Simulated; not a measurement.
The starting structures come from a database of crystals and need not be the phases stable at ambient conditions.

Given:

```xyz
20
Lattice="4.8469 0.0000 0.0000 0.0000 7.0899 0.0000 0.0000 0.0000 4.9854" Properties=species:S:1:pos:R:3 pbc="T T T"
Al     3.6248     2.7679     0.1521
Al     1.2222     4.3220     4.8333
Al     3.6456     0.7771     2.6448
Al     1.2013     6.3129     2.3406
Al     3.6456     6.3129     4.8333
Al     1.2013     0.7771     0.1521
Al     3.6248     4.3220     2.3406
Al     1.2222     2.7679     2.6448
O      4.3282     4.6368     0.5084
O      0.5187     2.4531     4.4770
O      2.9422     5.9981     3.0011
O      1.9047     1.0919     1.9843
O      2.9422     1.0919     4.4770
O      1.9047     5.9981     0.5084
O      4.3282     2.4531     1.9843
O      0.5187     4.6368     3.0011
O      4.6075     0.0000     1.2464
O      0.2394     0.0000     3.7391
O      2.6629     3.5450     3.7391
O      2.1840     3.5450     1.2464
```

Space group of this cell: Pbcn. The cell is taken as given; by r2SCAN its mean pressure is -7.3 GPa.

All values below come from r2SCAN (plane waves, PAW).

The current runs along the normal of the first two printed vectors; no spin-orbit coupling. Scaled by the factor s: all lengths (ions clamped). The meshes follow the cell: 6×6×6 and 6×6 across at s = 0.98, 6×4×6 and 6×4 across at s = 1.00, 6×4×6 and 6×4 across at s = 1.02.

| s | mean pressure (GPa) | band gap (eV) |
|---|---|---|
| 0.98 | 8.6 | 6.95 |
| 1.00 | -7.3 | 6.20 |
| 1.02 | -19.5 | ? |

Q: Take the slope of the band gap against ln s from the two given rows, extrapolate to s = 1.02, and say what the run there gives.

A: Slope = (6.95 − 6.20) / ln 0.98 = -37.1 eV. The line gives 6.20 + (-37.1) × ln 1.02 = 5.46 eV. The run gives 5.49 eV, 0.03 eV over the line, 3 % of the predicted step.
